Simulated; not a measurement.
A periodic model of amorphous Ge-Sb-Te (Ge$_{12}$Sb$_{12}$Te$_{30}$):

```yaml
crystal:
  lattice:
    - [11.85301, 0.00000, 0.00000]
    - [0.00000, 11.85301, 0.00000]
    - [0.00000, 0.00000, 11.85301]
  atoms:
    - { symbol: Ge, position: [0.40211, 0.38057, 0.72053] }
    - { symbol: Ge, position: [0.23681, 0.84621, 0.71129] }
    - { symbol: Ge, position: [0.10758, 0.37589, 0.55841] }
    - { symbol: Ge, position: [0.06606, 0.22537, 0.04750] }
    - { symbol: Ge, position: [0.85806, 0.02813, 0.85964] }
    - { symbol: Ge, position: [0.69736, 0.47857, 0.75509] }
    - { symbol: Ge, position: [0.59047, 0.81284, 0.73354] }
    - { symbol: Ge, position: [0.65718, 0.63115, 0.37621] }
    - { symbol: Ge, position: [0.21249, 0.81473, 0.34818] }
    - { symbol: Ge, position: [0.11634, 0.58945, 0.81932] }
    - { symbol: Ge, position: [0.75448, 0.99671, 0.18436] }
    - { symbol: Ge, position: [0.45958, 0.95391, 0.14663] }
    - { symbol: Sb, position: [0.55179, 0.47925, 0.23615] }
    - { symbol: Sb, position: [0.01794, 0.05008, 0.58982] }
    - { symbol: Sb, position: [0.05822, 0.51267, 0.25517] }
    - { symbol: Sb, position: [0.27016, 0.26467, 0.29993] }
    - { symbol: Sb, position: [0.27794, 0.67785, 0.03383] }
    - { symbol: Sb, position: [0.27334, 0.11364, 0.95010] }
    - { symbol: Sb, position: [0.66842, 0.62588, 0.07607] }
    - { symbol: Sb, position: [0.53363, 0.19427, 0.40668] }
    - { symbol: Sb, position: [0.66656, 0.18611, 0.61928] }
    - { symbol: Sb, position: [0.85046, 0.30029, 0.99804] }
    - { symbol: Sb, position: [0.88760, 0.73919, 0.54853] }
    - { symbol: Sb, position: [0.61271, 0.18155, 0.90595] }
    - { symbol: Te, position: [0.49186, 0.68994, 0.54269] }
    - { symbol: Te, position: [0.22510, 0.16731, 0.53162] }
    - { symbol: Te, position: [0.96734, 0.00928, 0.07334] }
    - { symbol: Te, position: [0.66562, 0.93680, 0.96929] }
    - { symbol: Te, position: [0.37901, 0.91142, 0.53524] }
    - { symbol: Te, position: [0.34503, 0.64099, 0.76957] }
    - { symbol: Te, position: [0.07585, 0.74454, 0.15540] }
    - { symbol: Te, position: [0.53926, 0.43412, 0.91294] }
    - { symbol: Te, position: [0.05166, 0.89772, 0.86485] }
    - { symbol: Te, position: [0.78068, 0.68232, 0.78418] }
    - { symbol: Te, position: [0.45721, 0.19392, 0.09263] }
    - { symbol: Te, position: [0.99959, 0.91497, 0.39355] }
    - { symbol: Te, position: [0.88568, 0.35208, 0.76560] }
    - { symbol: Te, position: [0.58765, 0.43806, 0.56030] }
    - { symbol: Te, position: [0.89847, 0.52693, 0.05607] }
    - { symbol: Te, position: [0.22182, 0.43013, 0.08948] }
    - { symbol: Te, position: [0.43038, 0.14030, 0.74701] }
    - { symbol: Te, position: [0.86744, 0.20850, 0.47971] }
    - { symbol: Te, position: [0.70524, 0.28523, 0.26056] }
    - { symbol: Te, position: [0.74092, 0.95285, 0.62615] }
    - { symbol: Te, position: [0.84437, 0.52214, 0.45093] }
    - { symbol: Te, position: [0.24859, 0.00720, 0.21937] }
    - { symbol: Te, position: [0.36663, 0.89346, 0.91424] }
    - { symbol: Te, position: [0.27235, 0.47727, 0.42580] }
    - { symbol: Te, position: [0.57950, 0.96612, 0.35173] }
    - { symbol: Te, position: [0.16640, 0.36391, 0.78838] }
    - { symbol: Te, position: [0.10700, 0.65484, 0.59484] }
    - { symbol: Te, position: [0.79436, 0.76544, 0.23819] }
    - { symbol: Te, position: [0.02696, 0.24509, 0.27351] }
    - { symbol: Te, position: [0.43496, 0.71617, 0.21252] }
```

All values below come from PBE-D3(BJ), scalar-relativistic without spin-orbit coupling, PAW (unnamed code default set, large-core Te) (plane waves to 420 eV). Neutral PBE cell, which sets pressure and energy at the relaxed geometry: sampling: a 2×2×2 Γ-centred mesh; Fermi-Dirac width 0.05 eV; no spin polarisation.

Preparation: random packing, a CHGNet melt and quench, and a DFT relaxation. The hot cell started wider than the set density and was brought back towards it in steps. It is the lowest in DFT energy of 4 quenches. It is a model cell: composition and starting density were chosen by hand, and all elements were melted together. The geometry includes D3(BJ) dispersion. Its density started from a set value of 6.01 and ended at 6.14 g/cm³. The quench (nominally 20 K/ps over its main leg) was far faster than any real one, so the model tends to hold more defects than a real film. One small periodic cell is one sample of the glass; other quenches scatter about these values. The volume was free in the relaxation, at fixed shape.

Problem. Give the pressure and the spacing of the highest filled and lowest empty levels.

Solution. 
```yaml
Pressure on a 2×2×2 Γ-centred mesh: 0.15 GPa
Largest force and stress component on that mesh (the relaxation ran on one k-point at (1/4, 1/4, 1/4)): 0.36 eV/Å and 0.4 GPa
Gap on a 2×2×2 Γ-centred mesh (PBE): within the smearing (under twice its width)
```

Problem. At PBE and the zone centre, how localised are the states just below and above the Fermi level (participation number: the atoms over which a state spreads)?

Solution. The highest filled state is spread over 26.6 atoms' worth, largest on Te40, with weights by element (charge in smoothed Voronoi cells) Te 0.68, Sb 0.17, Ge 0.15. The lowest empty state is spread over 26.8 atoms' worth, largest on Te37, with weights by element (charge in smoothed Voronoi cells) Te 0.61, Ge 0.22, Sb 0.18.

On the 2×2×2 mesh, the levels at the Fermi energy are partly filled; at the zone centre alone, the spacing is about 0.25 eV. A closed spacing in one fast-quenched cell at PBE doesn't show the material to be a metal.

Cut-offs for bonds: Ge-Ge 2.85 Å, Ge-Sb 3.11 Å, Ge-Te 3.10 Å, Sb-Sb 3.14 Å, Sb-Te 3.34 Å, Te-Te 3.31 Å.
